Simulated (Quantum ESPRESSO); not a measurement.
Output of a Quantum ESPRESSO run (abridged):

```
     G-vector sticks info
     --------------------
     sticks:   dense  smooth     PW     G-vecs:    dense   smooth      PW
     Sum        2321    2321    641                84127    84127   12149

     bravais-lattice index     =            1
     lattice parameter (alat)  =       9.2582  a.u.
     unit-cell volume          =     793.5601 (a.u.)^3
     number of atoms/cell      =            8
     number of atomic types    =            2
     number of electrons       =       124.00
     number of Kohn-Sham states=           74
     kinetic-energy cutoff     =      85.0000  Ry
     charge density cutoff     =     340.0000  Ry
     scf convergence threshold =      1.0E-11
     mixing beta               =       0.3000
     number of iterations used =            8  plain     mixing
     Exchange-correlation= PBESOL
                           (   1   4  10   8   0   0   0)

     crystal axes: (cart. coord. in units of alat)
               a(1) = (   1.000000   0.000000   0.000000 )
               a(2) = (   0.000000   1.000000   0.000000 )
               a(3) = (   0.000000   0.000000   1.000000 )

     reciprocal axes: (cart. coord. in units 2 pi/alat)
               b(1) = (  1.000000  0.000000  0.000000 )
               b(2) = (  0.000000  1.000000  0.000000 )
               b(3) = (  0.000000  0.000000  1.000000 )

     ./Ga.upf
     Pseudo is Norm-conserving + core correction, Zval = 13.0
     Using radial grid of 1902 points,  6 beta functions with:

     ./Pt.upf
     Pseudo is Norm-conserving + core correction, Zval = 18.0
     Using radial grid of 1358 points,  8 beta functions with:

     atomic species   valence    mass     pseudopotential
     Ga               13.00    69.72300     Ga( 1.00)
     Pt               18.00   195.08400     Pt( 1.00)

     12 Sym. Ops. (no inversion) found ( 9 have fractional translation)

   Cartesian axes

     site n.     atom                  positions (alat units)
         1        Ga     tau(   1) = (   0.0929800   0.0929800   0.0929800  )
         2        Ga     tau(   2) = (   0.4070200   0.9070200   0.5929800  )
         3        Ga     tau(   3) = (   0.5929800   0.4070200   0.9070200  )
         4        Ga     tau(   4) = (   0.9070200   0.5929800   0.4070200  )
         5        Pt     tau(   5) = (   0.3994300   0.3994300   0.3994300  )
         6        Pt     tau(   6) = (   0.1005700   0.6005700   0.8994300  )
         7        Pt     tau(   7) = (   0.8994300   0.1005700   0.6005700  )
         8        Pt     tau(   8) = (   0.6005700   0.8994300   0.1005700  )

     number of k points=    11  Gaussian smearing, width (Ry)=  0.0147
                       cart. coord. in units 2pi/alat
        k(    1) = (   0.0000000   0.0000000   0.0000000), wk =   0.0160000
        k(    2) = (   0.0000000   0.0000000   0.2000000), wk =   0.0960000
        k(    3) = (   0.0000000   0.0000000   0.4000000), wk =   0.0960000
   [... 8 lines left out ...]

     Dense  grid:    84127 G-vectors     FFT dimensions: (  60,  60,  60)

     Initial potential from superposition of free atoms

     starting charge     123.9897, renormalised to     124.0000

     Self-consistent Calculation

     iteration #  1     ecut=    85.00 Ry     beta= 0.30
     Davidson diagonalization with overlap
     ethr =  1.00E-02,  avg # of iterations =  4.5

     Threshold (ethr) on eigenvalues was too large:
     Diagonalizing with lowered threshold

     Davidson diagonalization with overlap
     ethr =  3.73E-04,  avg # of iterations =  2.3

     total energy              =   -1655.59352815 Ry
     estimated scf accuracy    <       0.48883198 Ry

     iteration #  2     ecut=    85.00 Ry     beta= 0.30
     Davidson diagonalization with overlap
     ethr =  3.94E-04,  avg # of iterations =  2.1

     total energy              =   -1655.65317511 Ry
     estimated scf accuracy    <       0.04803813 Ry

     iteration #  3     ecut=    85.00 Ry     beta= 0.30
     Davidson diagonalization with overlap
     ethr =  3.87E-05,  avg # of iterations =  5.5

     total energy              =   -1655.65013551 Ry
     estimated scf accuracy    <       0.01545741 Ry

   [... 7 blocks of this kind left out ...]

     iteration # 11     ecut=    85.00 Ry     beta= 0.30
     Davidson diagonalization with overlap
     ethr =  1.09E-12,  avg # of iterations =  2.0

     total energy              =   -1655.65152679 Ry
     estimated scf accuracy    <          1.8E-10 Ry

     iteration # 12     ecut=    85.00 Ry     beta= 0.30
     Davidson diagonalization with overlap
     ethr =  1.42E-13,  avg # of iterations =  2.0

     End of self-consistent calculation

          k = 0.0000 0.0000 0.0000 ( 10443 PWs)   bands (ev):

   -79.3456 -79.3395 -79.3395 -79.3395 -33.5367 -33.5367 -33.5367 -33.4957
   -33.4957 -33.4957 -33.4782 -33.4458 -33.4458 -33.4215 -33.4215 -33.4215
     4.3634   4.3634   4.3634   4.3834   4.3834   4.3834   4.4396   4.4434
   [... 7 lines left out ...]

          k = 0.0000 0.0000 0.2000 ( 10531 PWs)   bands (ev):

   -79.3452 -79.3407 -79.3393 -79.3388 -33.5439 -33.5387 -33.5251 -33.5075
   -33.5010 -33.4820 -33.4778 -33.4442 -33.4409 -33.4252 -33.4245 -33.4213
     4.3522   4.3550   4.3728   4.3757   4.3809   4.4042   4.4203   4.4458
   [... 7 lines left out ...]

   [... 9 blocks of this kind left out ...]

     the Fermi energy is    19.4382 ev

!    total energy              =   -1655.65152679 Ry
     estimated scf accuracy    <          6.7E-12 Ry
     smearing contrib. (-TS)   =      -0.00270079 Ry
     internal energy E=F+TS    =   -1655.64882600 Ry

     The total energy is F=E-TS. E is the sum of the following terms:
     one-electron contribution =    -388.37186303 Ry
     hartree contribution      =     299.13908333 Ry
     xc contribution           =    -355.53135931 Ry
     ewald contribution        =   -1210.88468699 Ry

     convergence has been achieved in  12 iterations

     Forces acting on atoms (cartesian axes, Ry/au):

     atom    1 type  1   force =     0.00052815    0.00052815    0.00052815
     atom    2 type  1   force =    -0.00052815   -0.00052815    0.00052815
     atom    3 type  1   force =     0.00052815   -0.00052815   -0.00052815
     atom    4 type  1   force =    -0.00052815    0.00052815   -0.00052815
     atom    5 type  2   force =    -0.00091906   -0.00091906   -0.00091906
     atom    6 type  2   force =     0.00091906    0.00091906   -0.00091906
     atom    7 type  2   force =    -0.00091906    0.00091906    0.00091906
     atom    8 type  2   force =     0.00091906   -0.00091906    0.00091906

     Total force =     0.003672     Total SCF correction =     0.000010

          total   stress  (Ry/bohr**3)                   (kbar)     P=        5.11
   0.00003474   0.00000000   0.00000000            5.11        0.00        0.00
   0.00000000   0.00003474   0.00000000            0.00        5.11        0.00
   0.00000000   0.00000000   0.00003474            0.00        0.00        5.11

   JOB DONE.
```

Write an input that gives this output.

Other spellings and defaults could give the same log, and not every line can be read from it. The input that was run (DFT, PBEsol, plane waves, PseudoDojo standard norm-conserving (PBESOL) pseudopotentials):

```fortran
&CONTROL
    calculation = 'scf',
    prefix = 'pwscf',
    outdir = './out',
    pseudo_dir = './',
    tprnfor = .true.,
    tstress = .true.,
/
&SYSTEM
    ibrav = 1,
    A = 4.8992290000,
    nat = 8,
    ntyp = 2,
    ecutwfc = 85,
    occupations = 'smearing',
    smearing = 'gaussian',
    degauss = 0.0147,
/
&ELECTRONS
    conv_thr = 1.0e-11,
    mixing_beta = 0.3,
/
ATOMIC_SPECIES
Ga    69.7230  Ga.upf
Pt   195.0840  Pt.upf
ATOMIC_POSITIONS {bohr}
Ga    0.8608275319    0.8608275319    0.8608275319
Ga    3.7682729840    8.3973734999    5.4899280479
Ga    5.4899280479    3.7682729840    8.3973734999
Ga    8.3973734999    5.4899280479    3.7682729840
Pt    3.6980032381    3.6980032381    3.6980032381
Pt    0.9310972778    5.5601977937    8.3271037541
Pt    8.3271037541    0.9310972778    5.5601977937
Pt    5.5601977937    8.3271037541    0.9310972778
K_POINTS {automatic}
5 5 5  0 0 0
```

The starting cell comes from a database of computed structures (which also holds hypothetical and non-ambient phases and stackings), without a prior relaxation at this level. Its lattice was rescaled by a random factor within 2.5 % of one. Spin polarisation is off.
